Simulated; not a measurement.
Cell of Bi2Te3 on CdI2 (CdI2 octahedral (1T); facing atoms over hollows or bridges; layers strained to one cell), with its geometry taken from a PBE+D3(BJ) run:

```xyz
8
Lattice="4.2465 0.0000 0.0000 -2.1232 3.6776 0.0000 0.0000 0.0000 31.9400" Properties=species:S:1:pos:R:3 pbc="T T T"
I      2.1232     1.2259     8.8308
Cd     0.0000     0.0000    10.5658
I      0.0000     2.4517    12.2982
Te     2.1232     1.2259    15.4544
Bi     0.0000     0.0000    17.2412
Te     0.0000     2.4517    19.3315
Bi     2.1232     1.2259    21.4243
Te     0.0000     0.0000    23.2138
```

Calculation: PBE+D3(BJ) with spin-orbit coupling (plane waves to 420 eV, PAW).  Its k-point mesh 9×9×1, Fermi–Dirac width 0.01 eV. A dipole correction is on.

Question: Give the plane-averaged electrostatic potential energy of an electron along the normal (the smooth PAW potential), about its mean over the cell, from 5 Å under the lowest atom to 5 Å over the highest.

Answer: (z (Å), V (eV)): (3.845, 3.63); (4.288, 3.63); (4.732, 3.63); (5.028, 3.63); (5.471, 3.63); (5.915, 3.62); (6.358, 3.60); (6.654, 3.55); (7.098, 3.32); (7.541, 2.49); (7.985, -0.46); (8.429, -2.64); (8.724, -2.43); (9.168, -3.34); (9.612, -3.71); (10.055, -4.03); (10.351, -4.93); (10.795, -4.91); (11.238, -3.72); (11.682, -3.87); (12.125, -2.87); (12.421, -2.50); (12.865, -2.40); (13.308, 0.85); (13.752, 2.56); (14.048, 2.48); (14.491, 0.37); (14.935, -1.89); (15.379, 0.24); (15.822, -2.24); (16.118, -4.20); (16.561, -5.83); (17.005, -11.71); (17.449, -11.80); (17.892, -5.17); (18.188, -2.07); (18.632, -2.75); (19.075, -0.60); (19.519, -0.10); (19.815, -2.25); (20.258, -2.06); (20.702, -4.11); (21.145, -11.05); (21.589, -12.25); (21.885, -8.88); (22.328, -4.49); (22.772, -2.86); (23.216, 0.32); (23.511, -0.77); (23.955, -1.37); (24.399, 2.05); (24.842, 3.24); (25.286, 3.59); (25.582, 3.67); (26.025, 3.72); (26.469, 3.73); (26.912, 3.73); (27.208, 3.73); (27.652, 3.73); (28.095, 3.73)
